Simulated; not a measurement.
The structure below was relaxed with PBEsol (PAW; 420 eV plane waves; no spin-orbit coupling).

Space group Im-3m (No. 229); a = b = c = 3.851 Å, α = β = γ = 90.00°

| atom | site | symmetry | x | y | z |
|---|---|---|---|---|---|
| Tl | 2a | m-3m | 0.0000 | 0.0000 | 0.0000 |

Q: Write out a cell with all atoms.

A: 
```cif
data_Tl2
_chemical_formula_sum 'Tl2'
_space_group_name_H-M_alt 'P 1'
_space_group_IT_number 1
_cell_length_a 3.85131
_cell_length_b 3.85131
_cell_length_c 3.85131
_cell_angle_alpha 90.000
_cell_angle_beta 90.000
_cell_angle_gamma 90.000
loop_
_space_group_symop_operation_xyz
  'x, y, z'
loop_
_atom_site_label
_atom_site_type_symbol
_atom_site_fract_x
_atom_site_fract_y
_atom_site_fract_z
_atom_site_occupancy
Tl1 Tl 0.00000 0.00000 0.00000 1
Tl2 Tl 0.50000 0.50000 0.50000 1
```
This is the conventional cell.

Swap products start from the parent's structure and symmetry; they can be hypothetical, and stability was not tested.
